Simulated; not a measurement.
Base system: MgO in the wurtzite structure (space group P6_3mc, No. 186; a = 3.3027 Å, c = 5.0209 Å; a cell from a computed database, its experimental status unchecked). Axes: x lies along a and z along c of the hexagonal cell.

Perturbation: tensile biaxial strain of 4.05 % in the plane normal to [001], as in epitaxy on a mismatched substrate; the out-of-plane cell vector and the atoms relax. The cell thereby leaves wurtzite for the flat-layered hexagonal structure (P6_3/mmc, a = 3.436 Å, c = 4.236 Å), in which each Mg has five O neighbours; all results below are for that structure.

Levels (PAW): PBEsol (420 eV, no SOC); r2SCAN (500 eV, no spin-orbit coupling); HSE06 (420 eV, no spin-orbit coupling).

One geometry, relaxed with PBEsol, under each level:

```tsv
level	band gap	lowest conduction level above the VBM at special points	electron mass	hole mass	pressure
PBEsol	3.36 eV	Γ 3.36 eV; A 6.38 eV; M 6.94 eV; L 7.19 eV	0.36 mₑ out of plane, 0.34 mₑ in plane (at Γ)	0.29 mₑ out of plane, 2.0 mₑ in plane (at Γ)	32.1 kbar
r2SCAN	?	?	?	?	?
HSE06	5.10 eV	Γ 5.10 eV; A 8.22 eV; M 8.79 eV	–	–	–
```

Task: Give the withheld r2SCAN results.

Result: 
- r2SCAN, band gap: 4.16 eV
- r2SCAN, lowest conduction level above the VBM at special points: Γ 4.16 eV; A 7.19 eV; M 7.77 eV; L 8.06 eV
- r2SCAN, electron mass: 0.38 mₑ out of plane, 0.36 mₑ in plane (at Γ)
- r2SCAN, hole mass: 0.42 mₑ out of plane, 2.0 mₑ in plane (at Γ)
- r2SCAN, pressure: 22.6 kbar

Single points use the geometry relaxed with PBEsol. Their cutoffs differ, which shifts pressures a little. Masses are band curvatures over ±0.01 Å⁻¹ around the edge. Stability against distortions was not tested. Under biaxial strain +4.05 %, plane normal [001], relaxed out of plane the cell ends below the base's energy or with stress of the wrong sign: it has gone over to the layered structure, which lies lower in energy than wurtzite with PBEsol. This alone does not show whether unstrained wurtzite is a local minimum. This is not the structure that MgO has at room temperature and ambient pressure. Labels are those of the standard path for the cell's own space group.
